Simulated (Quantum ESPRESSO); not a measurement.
Quantum ESPRESSO run on CaAl₂Zn₂ (I4mm, 5 atoms in the cell): self-consistent single point

Level of theory: LDA (PZ), PSlibrary ultrasoft (LDA) pseudopotentials (plane waves; Quantum ESPRESSO).

Input:

```fortran
&CONTROL
 calculation = 'scf',
 outdir = './tmp',
 pseudo_dir = './',
 tprnfor = .true.,
 tstress = .true.,
/
&SYSTEM
 ibrav = 0,
 nat = 5,
 ntyp = 3,
 ecutwfc = 50,
 ecutrho = 300,
 occupations = 'smearing',
 smearing = 'gauss',
 degauss = 0.0073499,
/
&ELECTRONS
 conv_thr = 1.0d-10,
 mixing_beta = 0.3,
/
ATOMIC_SPECIES
Ca    40.0780  Ca.pz-spn-rrkjus_psl.1.0.0.UPF
Al    26.9815  Al.pz-n-rrkjus_psl.1.0.0.UPF
Zn    65.3800  Zn.pz-dn-rrkjus_psl.1.0.0.UPF
ATOMIC_POSITIONS {crystal}
Ca    0.00436700    0.00436700    0.00000000
Al    0.25000000    0.75000000    0.50000000
Al    0.75000000    0.25000000    0.50000000
Zn    0.39187000    0.39187000    0.00000000
Zn    0.60813000    0.60813000    0.00000000
K_POINTS {automatic}
5 5 5  0 0 0
CELL_PARAMETERS {bohr}
  -3.87560718     3.87560718    10.81907702
   3.87560718    -3.87560718    10.81907702
   3.87560718     3.87560718   -10.81907702
```

Log, with long lists cut:

```
     file Ca.pz-spn-rrkjus_psl.1.0.0.UPF: wavefunction(s)  3S renormalized
     file Zn.pz-dn-rrkjus_psl.1.0.0.UPF: wavefunction(s)  3D renormalized
     Message from routine setup:
     using ibrav=0 with symmetry is DISCOURAGED, use correct ibrav instead
     G-vector sticks info
     --------------------
     sticks:   dense  smooth     PW     G-vecs:    dense   smooth      PW
     Sum        2833    1901    559                57015    31041    5067

     bravais-lattice index     =            0
     lattice parameter (alat)  =      12.1282  a.u.
     unit-cell volume          =     650.0245 (a.u.)^3
     number of atoms/cell      =            5
     number of atomic types    =            3
     number of electrons       =        40.00
     number of Kohn-Sham states=           24
     kinetic-energy cutoff     =      50.0000  Ry
     charge density cutoff     =     300.0000  Ry
     scf convergence threshold =      1.0E-10
     mixing beta               =       0.3000
     number of iterations used =            8  plain     mixing
     Exchange-correlation= LDA
                           (   1   1   0   0   0   0   0)

     crystal axes: (cart. coord. in units of alat)
               a(1) = (  -0.319554   0.319554   0.892060 )
               a(2) = (   0.319554  -0.319554   0.892060 )
               a(3) = (   0.319554   0.319554  -0.892060 )

     reciprocal axes: (cart. coord. in units 2 pi/alat)
               b(1) = (  0.000000  1.564683  0.560500 )
               b(2) = (  1.564683  0.000000  0.560500 )
               b(3) = (  1.564683  1.564683  0.000000 )

     ./Ca.pz-spn-rrkjus_psl.1.0.0.UPF
     Pseudo is Ultrasoft + core correction, Zval = 10.0
     Using radial grid of 1169 points,  6 beta functions with:
     Q(r) pseudized with 0 coefficients

     ./Al.pz-n-rrkjus_psl.1.0.0.UPF
     Pseudo is Ultrasoft + core correction, Zval =  3.0
     Using radial grid of 1135 points,  6 beta functions with:
     Q(r) pseudized with 0 coefficients

     ./Zn.pz-dn-rrkjus_psl.1.0.0.UPF
     Pseudo is Ultrasoft + core correction, Zval = 12.0
     Using radial grid of 1201 points,  6 beta functions with:
     Q(r) pseudized with 0 coefficients

     atomic species   valence    mass     pseudopotential
     Ca               10.00    40.07800     Ca( 1.00)
     Al                3.00    26.98150     Al( 1.00)
     Zn               12.00    65.38000     Zn( 1.00)

      8 Sym. Ops. (no inversion) found

   Cartesian axes

     site n.     atom                  positions (alat units)
         1        Ca     tau(   1) = (   0.0000000   0.0000000   0.0077913  )
         2        Al     tau(   2) = (   0.3195535  -0.0000000   0.4460300  )
         3        Al     tau(   3) = (  -0.0000000   0.3195535   0.4460300  )
         4        Zn     tau(   4) = (   0.0000000   0.0000000   0.6991431  )
         5        Zn     tau(   5) = (   0.0000000   0.0000000   1.0849769  )

     number of k points=    18  Gaussian smearing, width (Ry)=  0.0073
                       cart. coord. in units 2pi/alat
        k(    1) = (   0.0000000   0.0000000   0.0000000), wk =   0.0160000
        k(    2) = (   0.3129366   0.3129366   0.0000000), wk =   0.0640000
        k(    3) = (   0.6258732   0.6258732   0.0000000), wk =   0.0640000
   [... 15 lines left out ...]

     Dense  grid:    57015 G-vectors     FFT dimensions: (  72,  72,  72)

     Smooth grid:    31041 G-vectors     FFT dimensions: (  60,  60,  60)

     Initial potential from superposition of free atoms

     starting charge      39.9864, renormalised to      40.0000

     Self-consistent Calculation

     iteration #  1     ecut=    50.00 Ry     beta= 0.30
     Davidson diagonalization with overlap
     ethr =  1.00E-02,  avg # of iterations =  5.5

     Threshold (ethr) on eigenvalues was too large:
     Diagonalizing with lowered threshold

     Davidson diagonalization with overlap
     c_bands:  1 eigenvalues not converged
     ethr =  1.48E-04,  avg # of iterations = 11.6

     total energy              =    -381.28121402 Ry
     estimated scf accuracy    <       0.03037371 Ry

     iteration #  2     ecut=    50.00 Ry     beta= 0.30
     Davidson diagonalization with overlap
     ethr =  7.59E-05,  avg # of iterations =  3.4

     total energy              =    -381.27988592 Ry
     estimated scf accuracy    <       0.01089012 Ry

     iteration #  3     ecut=    50.00 Ry     beta= 0.30
     Davidson diagonalization with overlap
     ethr =  2.72E-05,  avg # of iterations =  6.6

     total energy              =    -381.28114295 Ry
     estimated scf accuracy    <       0.00086791 Ry

   [... 9 blocks of this kind left out ...]

     iteration # 13     ecut=    50.00 Ry     beta= 0.30
     Davidson diagonalization with overlap
     ethr =  4.39E-12,  avg # of iterations =  3.2

     total energy              =    -381.28139788 Ry
     estimated scf accuracy    <          2.1E-09 Ry

     iteration # 14     ecut=    50.00 Ry     beta= 0.30
     Davidson diagonalization with overlap
     ethr =  4.39E-12,  avg # of iterations =  4.8

     End of self-consistent calculation

          k = 0.0000 0.0000 0.0000 (  3905 PWs)   bands (ev):

   -32.6476 -13.9518 -13.8841 -13.8841  -1.4580   0.2535   0.3838   0.3838
     0.4118   0.4736   0.5463   0.6316   0.6316   0.6466   0.7154   3.5316
     3.9826   7.0244   7.0244   8.6216   9.1164   9.4949   9.9516   9.9516

          k = 0.3129 0.3129 0.0000 (  3878 PWs)   bands (ev):

   -32.6456 -13.9468 -13.9037 -13.9014  -0.8335   0.2625   0.3738   0.4061
     0.4602   0.4806   0.5483   0.5919   0.6245   0.6585   0.7789   3.5888
     4.5596   5.0675   6.0255   7.4175   7.7072  10.6304  11.3223  11.5385

   [... 16 blocks of this kind left out ...]

     the Fermi energy is     7.7492 ev

!    total energy              =    -381.28139788 Ry
     estimated scf accuracy    <          5.1E-11 Ry
     smearing contrib. (-TS)   =      -0.00120666 Ry
     internal energy E=F+TS    =    -381.28019123 Ry

     The total energy is F=E-TS. E is the sum of the following terms:
     one-electron contribution =    -206.70948359 Ry
     hartree contribution      =     138.58459564 Ry
     xc contribution           =    -109.85647641 Ry
     ewald contribution        =    -203.29882686 Ry

     convergence has been achieved in  14 iterations

     Forces acting on atoms (cartesian axes, Ry/au):

     atom    1 type  1   force =    -0.00000000   -0.00000000   -0.00460473
     atom    2 type  2   force =     0.00000000    0.00000000    0.00158324
     atom    3 type  2   force =     0.00000000    0.00000000    0.00158324
     atom    4 type  3   force =     0.00000000    0.00000000    0.00235217
     atom    5 type  3   force =     0.00000000   -0.00000000   -0.00091392

     Total force =     0.005708     Total SCF correction =     0.000007

          total   stress  (Ry/bohr**3)                   (kbar)     P=      -51.87
  -0.00033371  -0.00000000   0.00000000          -49.09       -0.00        0.00
   0.00000000  -0.00033371   0.00000000            0.00      -49.09        0.00
   0.00000000   0.00000000  -0.00039035            0.00        0.00      -57.42

   JOB DONE.
```

The run converged in 14 iterations.

The starting cell comes from a database of computed structures (which also holds hypothetical and non-ambient phases and stackings), without a prior relaxation at this level. Its lattice was rescaled by up to half a per cent. One atom was moved a little off its site on purpose. With a pressure of about -5 GPa the cell is away from its equilibrium volume at this level.

Cost on one core of a shared machine: roughly 2 min.
